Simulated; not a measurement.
A 243-atom cell of As on the Si site in alpha quartz, charge +1, off equilibrium (a step of a relaxation). Level of theory: PBE, PAW (plane waves to 420 eV). Γ-point k-points, no spin polarisation. The relaxation began from host sites, with small random moves.

```
243
Lattice="15.063 0.000 0.000 -7.532 13.045 0.000 0.000 0.000 16.529" Properties=species:S:1:pos:R:3 pbc="T T T"
As    -1.176     2.032     1.837
Si     2.407    -0.003     3.666
Si     1.332     2.289    -0.062
O     -1.038     3.279     2.970
O      0.258     1.811     1.137
O      1.434     1.149     4.360
O      0.842     3.644     4.761
O      3.346     0.692     2.546
O      2.780     2.558     0.691
Si    -1.191     2.069     7.343
Si     2.398     0.007     9.185
Si     1.317     2.263     5.504
O     -1.063     3.233     8.475
O      0.246     1.792     6.643
O      1.432     1.111     9.886
O      0.832     3.662    10.319
O      3.336     0.687     8.053
O      2.749     2.541     6.220
Si    -1.198     2.065    12.854
Si     2.409    -0.013    14.684
Si     1.311     2.271    11.019
O     -1.071     3.234    13.985
O      0.244     1.803    12.148
O      1.469     1.109    15.389
O      0.878     3.640    15.772
O      3.353     0.678    13.545
O      2.756     2.539    11.724
Si    -3.705     6.420     1.834
Si    -0.140     4.376     3.715
Si    -1.192     6.623     0.000
O     -3.580     7.583     2.973
O     -2.271     6.144     1.133
O     -1.067     5.472     4.390
O     -1.691     8.013     4.809
O      0.872     5.023     2.537
O      0.238     6.887     0.712
Si    -3.711     6.418     7.349
Si    -0.116     4.354     9.182
Si    -1.196     6.641     5.530
O     -3.589     7.591     8.471
O     -2.273     6.154     6.648
O     -1.066     5.457     9.888
O     -1.690     8.005    10.316
O      0.835     5.038     8.058
O      0.247     6.897     6.222
Si    -3.707     6.418    12.852
Si    -0.119     4.363    14.680
Si    -1.201     6.622    11.017
O     -3.590     7.583    13.992
O     -2.273     6.154    12.151
O     -1.073     5.463    15.398
O     -1.677     8.009    15.825
O      0.827     5.049    13.549
O      0.247     6.900    11.717
Si    -6.215    10.767     1.841
Si    -2.624     8.697     3.674
Si    -3.701    10.970     0.008
O     -6.095    11.943     2.957
O     -4.776    10.499     1.130
O     -3.581     9.813     4.375
O     -4.200    12.351     4.808
O     -1.682     9.394     2.545
O     -2.271    11.237     0.708
Si    -6.213    10.764     7.356
Si    -2.625     8.700     9.182
Si    -3.705    10.973     5.507
O     -6.096    11.935     8.476
O     -4.773    10.500     6.649
O     -3.592     9.809     9.886
O     -4.192    12.355    10.320
O     -1.680     9.393     8.055
O     -2.265    11.239     6.211
Si    -6.220    10.771    12.848
Si    -2.629     8.691    14.690
Si    -3.712    10.971    11.012
O     -6.087    11.923    13.981
O     -4.777    10.492    12.144
O     -3.580     9.804    15.395
O     -4.179    12.350    15.811
O     -1.690     9.383    13.558
O     -2.266    11.237    11.719
Si     3.836     2.073     1.834
Si     7.415     0.002     3.678
Si     6.347     2.277     0.000
O      3.954     3.233     2.968
O      5.279     1.809     1.135
O      6.468     1.119     4.377
O      5.852     3.661     4.803
O      8.375     0.688     2.542
O      7.788     2.542     0.705
Si     3.829     2.073     7.352
Si     7.417    -0.007     9.180
Si     6.338     2.279     5.515
O      3.955     3.237     8.478
O      5.263     1.794     6.640
O      6.457     1.107     9.888
O      5.848     3.653    10.304
O      8.362     0.686     8.053
O      7.779     2.540     6.219
Si     3.829     2.064    12.853
Si     7.417     0.003    14.688
Si     6.339     2.280    11.010
O      3.956     3.232    13.988
O      5.267     1.794    12.144
O      6.460     1.115    15.398
O      5.854     3.650    15.821
O      8.351     0.690    13.555
O      7.775     2.552    11.717
Si     1.309     6.413     1.843
Si     4.904     4.344     3.678
Si     3.818     6.626    -0.004
O      1.431     7.578     2.971
O      2.748     6.144     1.133
O      3.945     5.459     4.377
O      3.329     8.002     4.807
O      5.846     5.041     2.540
O      5.261     6.887     0.704
Si     1.320     6.421     7.348
Si     4.908     4.346     9.179
Si     3.829     6.627     5.513
O      1.443     7.584     8.478
O      2.759     6.147     6.644
O      3.949     5.465     9.886
O      3.334     8.004    10.320
O      5.854     5.037     8.044
O      5.263     6.891     6.210
Si     1.310     6.425    12.850
Si     4.899     4.346    14.695
Si     3.827     6.626    11.022
O      1.443     7.591    13.974
O      2.752     6.144    12.145
O      3.956     5.457    15.398
O      3.337     8.000    15.826
O      5.841     5.039    13.561
O      5.268     6.895    11.717
Si    -1.187    10.768     1.839
Si     2.390     8.690     3.680
Si     1.308    10.976    -0.005
O     -1.068    11.937     2.972
O      0.239    10.498     1.124
O      1.443     9.807     4.382
O      0.835    12.358     4.809
O      3.330     9.373     2.539
O      2.749    11.240     0.711
Si    -1.198    10.770     7.339
Si     2.397     8.699     9.183
Si     1.316    10.969     5.515
O     -1.075    11.938     8.470
O      0.240    10.493     6.635
O      1.438     9.813     9.885
O      0.827    12.353    10.309
O      3.333     9.389     8.059
O      2.753    11.242     6.210
Si    -1.206    10.771    12.857
Si     2.397     8.692    14.689
Si     1.310    10.972    11.028
O     -1.080    11.934    13.990
O      0.245    10.501    12.153
O      1.440     9.813    15.390
O      0.826    12.347    15.821
O      3.338     9.381    13.557
O      2.750    11.238    11.732
Si     8.849     2.067     1.833
Si    12.423    -0.025     3.672
Si    11.335     2.301    -0.051
O      8.973     3.235     2.961
O     10.286     1.766     1.156
O     11.500     1.127     4.359
O     10.878     3.661     4.805
O     13.325     0.683     2.530
O     12.764     2.516     0.667
Si     8.847     2.079     7.356
Si    12.440     0.002     9.183
Si    11.354     2.279     5.522
O      8.971     3.233     8.483
O     10.280     1.805     6.640
O     11.474     1.109     9.888
O     10.866     3.663    10.323
O     13.382     0.687     8.054
O     12.797     2.551     6.210
Si     8.842     2.074    12.844
Si    12.432    -0.011    14.697
Si    11.351     2.273    11.015
O      8.963     3.239    13.974
O     10.285     1.798    12.156
O     11.440     1.086    15.368
O     10.848     3.662    15.812
O     13.379     0.698    13.571
O     12.792     2.548    11.734
Si     6.330     6.415     1.836
Si     9.927     4.344     3.674
Si     8.836     6.624     0.002
O      6.454     7.587     2.963
O      7.774     6.149     1.137
O      8.971     5.467     4.371
O      8.357     8.012     4.807
O     10.877     5.033     2.538
O     10.279     6.892     0.710
Si     6.334     6.419     7.342
Si     9.929     4.352     9.189
Si     8.849     6.621     5.503
O      6.460     7.581     8.473
O      7.776     6.159     6.641
O      8.971     5.468     9.889
O      8.350     8.010    10.320
O     10.871     5.045     8.061
O     10.281     6.901     6.220
Si     6.333     6.417    12.860
Si     9.905     4.353    14.676
Si     8.848     6.628    11.025
O      6.449     7.587    13.988
O      7.777     6.149    12.154
O      8.962     5.469    15.387
O      8.356     8.005    15.817
O     10.861     5.047    13.554
O     10.279     6.893    11.727
Si     3.810    10.760     1.839
Si     7.407     8.693     3.674
Si     6.334    10.964     0.000
O      3.929    11.919     2.984
O      5.265    10.498     1.135
O      6.459     9.809     4.375
O      5.837    12.344     4.827
O      8.352     9.386     2.538
O      7.769    11.242     0.705
Si     3.824    10.774     7.348
Si     7.409     8.696     9.180
Si     6.342    10.964     5.523
O      3.942    11.934     8.482
O      5.261    10.497     6.646
O      6.461     9.813     9.880
O      5.846    12.360    10.319
O      8.366     9.390     8.062
O      7.774    11.239     6.226
Si     3.826    10.771    12.850
Si     7.412     8.702    14.693
Si     6.338    10.974    11.019
O      3.956    11.932    13.984
O      5.268    10.494    12.147
O      6.452     9.816    15.393
O      5.856    12.393    15.818
O      8.351     9.382    13.556
O      7.776    11.237    11.716
```

Problem. Which atoms (counted from 1) feel the largest forces, and how much energy is released by the end of this relaxation?

Solution. 
```json
[
 {"atom": "Si29", "Fx": "3.21", "Fy": "1.62", "Fz": "-0.40", "size (eV/Å)": "3.62"},
 {"atom": "Si165", "Fx": "-2.72", "Fy": "-2.33", "Fz": "0.10", "size (eV/Å)": "3.59"},
 {"atom": "Si164", "Fx": "-1.67", "Fy": "-1.07", "Fz": "2.74", "size (eV/Å)": "3.38"},
 {"atom": "As1", "Fx": "-1.68", "Fy": "2.90", "Fz": "-0.05", "size (eV/Å)": "3.35"},
 {"atom": "O5", "Fx": "2.20", "Fy": "-0.83", "Fz": "-0.97", "size (eV/Å)": "2.54"},
 {"atom": "O4", "Fx": "-1.75", "Fy": "-1.47", "Fz": "-0.76", "size (eV/Å)": "2.41"}
]
```
Relaxation lowers the energy by 1.15 eV.
